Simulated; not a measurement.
**A computed series for Ag2S: response to strain and stress**

Take Ag₂S in the anti-fluorite structure (space group Fm-3m, No. 225; a = 6.191 Å) as the base. Axes: x, y, z lie along the cube axes.

Atoms relax in every strained cell; under uniaxial strain the other cell strains are held at zero, under biaxial strain the out-of-plane vector relaxes.

All numbers come from r2SCAN, scalar-relativistic without spin-orbit coupling.

Candidates:
(a) biaxial strain −1.95 %, plane normal [110]
(b) uniaxial strain ε_yy = −1.67 %
(c) uniaxial strain ε_zz = +4.78 %
(d) uniaxial strain ε_xx = +0.99 %

Notes on the quantities. energy relative to the base: free energy F.

Task: Order them by energy relative to the base, highest first.

Result: (c) uniaxial strain ε_zz = +4.78 % (+10 meV/atom), (a) biaxial strain −1.95 %, plane normal [110] (+3.3 meV/atom), (b) uniaxial strain ε_yy = −1.67 % (+1.4 meV/atom), (d) uniaxial strain ε_xx = +0.99 % (+0.5 meV/atom)

No symmetry-breaking start was tried, so stability is untested. The anti-fluorite cell is an idealised one: at ambient conditions real Ag₂S is monoclinic (acanthite).
